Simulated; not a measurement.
Consider this model of amorphous Ga24O37Li2.

```
CELL_PARAMETERS angstrom
      9.13674     0.08605    -0.03976
      0.08605     9.05143    -0.04841
     -0.03976    -0.04841     9.31421
ATOMIC_POSITIONS crystal
  Ga 0.36087 0.38876 0.53861
  Ga 0.09932 0.73047 0.18474
  Ga 0.02740 0.39948 0.41818
  Ga 0.09476 0.71962 0.55909
  Ga 0.89357 0.99967 0.64544
  Ga 0.46921 0.76158 0.10831
  Ga 0.16469 0.41710 0.08505
  Ga 0.65034 0.27505 0.72166
  Ga 0.62705 0.65324 0.79751
  Ga 0.36937 0.23880 0.87643
  Ga 0.60323 0.04453 0.17255
  Ga 0.20595 0.04828 0.13065
  Ga 0.77891 0.57521 0.18232
  Ga 0.12341 0.94573 0.83529
  Ga 0.89862 0.23502 0.14820
  Ga 0.20825 0.07304 0.48192
  Ga 0.33792 0.64499 0.36226
  Ga 0.53127 0.89417 0.47451
  Ga 0.27927 0.59387 0.78708
  Ga 0.49739 0.41071 0.17898
  Ga 0.90015 0.51027 0.88429
  Ga 0.79165 0.65849 0.51111
  Ga 0.83762 0.87805 0.00490
  Ga 0.69537 0.22133 0.42041
  O  0.58816 0.57546 0.10265
  O  0.50145 0.75635 0.32980
  O  0.11424 0.03892 0.31080
  O  0.14677 0.75521 0.75063
  O  0.80851 0.69736 0.88675
  O  0.62127 0.88341 0.03036
  O  0.55513 0.31350 0.54512
  O  0.63419 0.74866 0.61310
  O  0.35442 0.34554 0.05046
  O  0.88904 0.26342 0.35063
  O  0.09972 0.88715 0.04398
  O  0.38537 0.44668 0.33920
  O  0.61576 0.25055 0.22365
  O  0.72991 0.46130 0.76658
  O  0.44222 0.69912 0.86602
  O  0.81705 0.05212 0.12911
  O  0.10454 0.50555 0.90788
  O  0.97401 0.54719 0.55795
  O  0.08966 0.22355 0.07997
  O  0.91180 0.97782 0.84331
  O  0.66589 0.01158 0.37493
  O  0.40210 0.98514 0.16134
  O  0.38726 0.00603 0.55317
  O  0.29228 0.65736 0.14005
  O  0.16596 0.76103 0.37809
  O  0.29909 0.59473 0.56920
  O  0.74469 0.53178 0.36865
  O  0.88948 0.74851 0.17101
  O  0.90658 0.83400 0.51856
  O  0.78418 0.16545 0.61010
  O  0.84605 0.41705 0.05830
  O  0.56020 0.16754 0.85741
  O  0.35080 0.39396 0.75032
  O  0.09425 0.03082 0.64196
  O  0.18726 0.28768 0.49362
  O  0.07355 0.50351 0.24512
  O  0.27893 0.05989 0.90198
  Li 0.48150 0.96482 0.87630
  Li 0.90670 0.95659 0.31724
```

Methods: PBE, scalar-relativistic without spin-orbit coupling; r2SCAN, scalar-relativistic without spin-orbit coupling; HSE06, scalar-relativistic without spin-orbit coupling. Neutral PBE cell, which sets geometry, pressure and energy: sampling: a 2×2×2 Γ-centred mesh; Fermi-Dirac width 0.02 eV; no spin polarisation. Exact exchange is cut at the faces of this 9 Å cell, which leaves hybrid gaps a finite-size error.

The cell was made by melting and quenching with the CHGNet potential and then relaxed with DFT. O atoms were pushed apart under 1.9 Å during the dynamics, to hinder bonds among them. The hot cell started wider than the set density and was brought back towards it in steps. It is the lowest in DFT energy of 2 quenches. It is a model cell: composition and starting density were chosen by hand, and all elements were melted together. No dispersion term was used. Its density started from a set value of 4.91 and ended at 4.91 g/cm³. Cooling (nominally 280 K/ps over its main leg) ran many orders faster than in experiment, which tends to leave more defects and strain. Values belong to this one cell and scatter from quench to quench. The volume was held where the preparation left it and the shape relaxed.

Q: Give the pressure, the energy against reference phases and the spacing of the highest filled and lowest empty levels.

A: 
```json
{
  "Pressure on a 2×2×2 Γ-centred mesh": "0.50 GPa",
  "Largest force and stress component on that mesh (the relaxation ran on the zone centre alone)": "0.06 eV/Å and 0.5 GPa",
  "Energy relative to beta Ga2O3 + Li2O (Fm-3m) (lowest mix at this level among the phases computed, not always the ambient ones)": "0.101 eV/atom",
  "Level gap on a 2×2×2 Γ-centred mesh (PBE)": "1.33 eV",
  "Level gap at the zone centre (PBE)": "1.32 eV",
  "Level gap at the zone centre (r2SCAN)": "1.83 eV",
  "Level gap at the zone centre (HSE06)": "3.01 eV",
  "Distance between the nearest levels spread over more than a fifth of the atoms or a third of the atoms of their main element (six at least) (PBE, zone centre)": "2.07 eV"
}
```

Q: At PBE and the zone centre, how localised are the states just below and above the Fermi level (participation number: the atoms over which a state spreads)?

A: The highest filled state is spread over 2.4 atoms' worth, largest on O27, with weights by element (charge in smoothed Voronoi cells) O 0.95, Ga 0.04, Li 0.00. The lowest empty state is spread over 54.6 atoms' worth, largest on Ga21, with weights by element (charge in smoothed Voronoi cells) O 0.52, Ga 0.46, Li 0.02.

At PBE the levels at the filled edge of the gap are localised (band-tail or defect states), and the nearest spread-out levels lie 2.1 eV apart at the zone centre.

Neighbours within Ga-Ga 2.68 Å, Ga-O 2.52 Å, Ga-Li 2.77 Å, O-O 1.58 Å, O-Li 2.33 Å, Li-Li 2.86 Å count as bonded. Two cations that share two anions don't count as bonded, nor two that share one unless they lie closer than Ga-Ga 2.61 Å, Ga-Li 2.70 Å, Li-Li 2.78 Å.

Added carriers, by PBE, scalar-relativistic without spin-orbit coupling on the zone centre alone. Charged cells keep the cell fixed and stand in a uniform background, with no image correction, at a width of 0.01 eV; where the count is odd the moment is locked at 1 μB, unless the neutral cell bore moments. Each starts from the undistorted neutral geometry alone. PBE's self-interaction favours spread-out carriers, so it can miss traps that a hybrid finds.

Q: What happens at PBE when the cell takes an extra electron and the atoms relax?

A: Relaxation lowers the charged cell by 0.02 eV. The largest moves are O39 0.04 Å, Ga21 0.03 Å, Li62 0.03 Å, Ga22 0.02 Å. The level that holds the added charge spreads over 53.4 atoms' worth, most on Ga21 (weight 0.05): a carrier spread over the cell. No bond crosses its cut-off with a change of over 0.15 Å (metal-metal contacts aside). Made neutral again at that geometry, the cell lies +0.02 eV from the neutral start.

Q: What happens at PBE when the cell takes a hole and the atoms relax?

A: Relaxation lowers the charged cell by 0.42 eV. The largest moves are Li63 0.27 Å, O43 0.25 Å, O27 0.19 Å, O49 0.17 Å. The level that was emptied spreads over 2.5 atoms' worth, most on O27 (weight 0.59): a localised (trapped) carrier, which neighbours of that atom can share. No bond crosses its cut-off with a change of over 0.15 Å (metal-metal contacts aside). Made neutral again at that geometry, the cell lies +0.86 eV from the neutral start (a closed shell was imposed there, with levels 0.11 eV apart, so this is an upper bound).
